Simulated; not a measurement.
**A computed series for MoGe2: pressure series**

Take MoGe2 (space group I4/mmm, No. 139; a cell from a computed database, its experimental status unchecked) as the base.

```yaml
crystal:
  lattice:
    - [-1.66828, 1.66828, 4.14439]
    - [1.66828, -1.66828, 4.14439]
    - [1.66828, 1.66828, -4.14439]
  atoms:
    - { symbol: Ge, position: [0.66172, 0.66172, 0.00000] }
    - { symbol: Ge, position: [0.33828, 0.33828, 0.00000] }
    - { symbol: Mo, position: [0.00000, 0.00000, 0.00000] }
```

Cell and atoms are relaxed at each pressure.

Level of theory: PBE (PAW; 420 eV plane waves; no spin-orbit coupling), earlier PAW set.

| P (GPa) | V (Å³/atom) |
|---|---|
| -2.01 | 15.580 |
| -1.01 | 15.478 |
| 1.80 | 15.213 |
| 4.20 | 15.005 |
| 9.00 | 14.634 |
| 18.00 | 14.052 |
| 30.00 | 13.433 |
| 45.00 | 12.821 |
| 59.99 | 12.325 |

A third-order Birch–Murnaghan fit to these points gives V₀ = 15.38 Å³/atom, B₀ = 162 GPa and B₀′ = 4.6. At pressure 60 GPa the volume is 80.1 % of V₀.

Load acts through the strain it causes; cell and atoms are relaxed under it. No phonon test of stability was made. No other phases were tried under pressure. All final runs are without spin polarisation.
